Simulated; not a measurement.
MgSe (P6₃mc, No. 186, 4 atoms in the cell; start mp-1018040; a measured phase of this formula has another space group) was calculated with r²SCAN+SOC (PAW).

Settings: plane-wave cutoff 560 eV, 12×12×6 k mesh (along the axes of the cell as run), Fermi–Dirac smearing 0.01 eV, PAW data made under PBE.

Cell (relaxed with PBEsol):

```xyz
4
Lattice="4.2194 0.0000 0.0000 -2.1097 3.6541 0.0000 0.0000 0.0000 6.7849" Properties=species:S:1:pos:R:3 pbc="T T T"
Mg     2.1097     1.2180     3.3766
Mg     0.0000     2.4361     6.7690
Se     2.1097     1.2180     5.9526
Se     0.0000     2.4361     2.5602
```

Task: Predict the band gap.

Result: 
* **band gap**: 3.27 eV (direct)

Note: cell and atoms aren't relaxed at this level (pressure 0.3 GPa).

A start named mp-… is a Materials Project structure, which need not be a measured phase.
